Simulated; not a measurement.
(AlAs)3/(InAs)9 zinc blende (001) superlattice on InP

A (001) superlattice of 3 double layers of AlAs and 9 of InAs (both in the zinc blende type), in-plane lattice that of InP; the cell holds Al3As12In9.

Levels used, each named beside its values: PBE (plane waves to 420 eV, PAW); HSE06 (plane waves to 420 eV, PAW). Geometries and values that name no level are of the first. Spin–orbit coupling is left out; PBE gaps are too small against experiment. Its k-point mesh 7×7×1, Fermi–Dirac width 0.01 eV. HSE06 ran on meshes of its own (4×4×1); its edges and gaps are taken over the mesh and over extra points off it, mostly where PBE has its edges.

* **period**: 37.12 Å
* **in-plane lattice vector**: 4.215 Å
* **strain of bulk AlAs held on this lattice, in plane and along the normal**: +4.05 %, then -4.01 %
* **strain of bulk InAs held on this lattice, in plane and along the normal**: -3.66 %, then +3.74 %
* **PBE gap of the superlattice over the mesh and listed points off it**: under 0.05 eV
* **HSE06 gap of the superlattice over the mesh and listed points off it**: 0.52 eV

```yaml
crystal:
  lattice:
    - [4.21475, 0.00000, 0.00000]
    - [0.00000, 4.21475, 0.00000]
    - [0.00000, 0.00000, 37.12353]
  atoms:
    - { symbol: Al, position: [0.00000, 0.00000, 0.00122] }
    - { symbol: As, position: [0.50000, 0.00000, 0.03831] }
    - { symbol: Al, position: [0.50000, 0.50000, 0.07539] }
    - { symbol: As, position: [0.00000, 0.50000, 0.11248] }
    - { symbol: Al, position: [0.00000, 0.00000, 0.14957] }
    - { symbol: As, position: [0.50000, 0.00000, 0.18607] }
    - { symbol: In, position: [0.50000, 0.50000, 0.22964] }
    - { symbol: As, position: [0.00000, 0.50000, 0.27281] }
    - { symbol: In, position: [0.00000, 0.00000, 0.31599] }
    - { symbol: As, position: [0.50000, 0.00000, 0.35924] }
    - { symbol: In, position: [0.50000, 0.50000, 0.40245] }
    - { symbol: As, position: [0.00000, 0.50000, 0.44570] }
    - { symbol: In, position: [0.00000, 0.00000, 0.48892] }
    - { symbol: As, position: [0.50000, 0.00000, 0.53216] }
    - { symbol: In, position: [0.50000, 0.50000, 0.57539] }
    - { symbol: As, position: [0.00000, 0.50000, 0.61862] }
    - { symbol: In, position: [0.00000, 0.00000, 0.66187] }
    - { symbol: As, position: [0.50000, 0.00000, 0.70508] }
    - { symbol: In, position: [0.50000, 0.50000, 0.74834] }
    - { symbol: As, position: [0.00000, 0.50000, 0.79155] }
    - { symbol: In, position: [0.00000, 0.00000, 0.83480] }
    - { symbol: As, position: [0.50000, 0.00000, 0.87798] }
    - { symbol: In, position: [0.50000, 0.50000, 0.92115] }
    - { symbol: As, position: [0.00000, 0.50000, 0.96472] }
```
